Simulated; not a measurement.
# Pressure series in BaTiO3

Consider BaTiO₃ (space group R3m, No. 160).

```yaml
crystal:
  lattice:
    - [2.81763, 1.62676, 2.30864]
    - [-2.81763, 1.62676, 2.30864]
    - [0.00000, -3.25352, 2.30864]
  atoms:
    - { symbol: Ba, position: [0.00046, 0.00046, 0.00046] }
    - { symbol: Ti, position: [0.51149, 0.51149, 0.51149] }
    - { symbol: O, position: [0.48847, 0.98221, 0.48847] }
    - { symbol: O, position: [0.48847, 0.48847, 0.98221] }
    - { symbol: O, position: [0.98221, 0.48847, 0.48847] }
```

Cell and atoms are relaxed at each pressure.

Levels (PAW, earlier PAW set): PBEsol (420 eV, no spin-orbit coupling); HSE06 (420 eV, spin-orbit coupling left out); PBEsol+SOC (420 eV, noncollinear with spin-orbit coupling).

Band gaps by level, all at the geometries relaxed with PBEsol:

| case | PBEsol | HSE06 | PBEsol+SOC |
|---|---|---|---|
| base | 2.32 eV | 3.81 eV | 2.31 eV |
| pressure −1 GPa | 2.38 eV | 3.87 eV | 2.37 eV |
| pressure 0.3 GPa | 2.30 eV | 3.79 eV | 2.29 eV |
| pressure 0.7 GPa | 2.28 eV | 3.77 eV | 2.27 eV |
| pressure 1.5 GPa | 2.24 eV | 3.73 eV | 2.23 eV |
| pressure 3 GPa | 2.17 eV | 3.66 eV | 2.16 eV |
| pressure 7.5 GPa | 1.99 eV | 3.48 eV | 1.98 eV |
| pressure 10 GPa | 1.92 eV | 3.40 eV | – |

Single points use the geometry relaxed with PBEsol. HSE06 was sampled on its mesh, a few special points and the semilocal edge points, so its gap is an upper bound. The spin-orbit shifts are approximate. Load acts through the strain it causes; cell and atoms are relaxed under it. Whether these cells are dynamically stable was not tested. No other phases were tried under pressure. The runs without spin-orbit coupling are not spin-polarised. This is not the structure that BaTiO3 has at room temperature and ambient pressure.
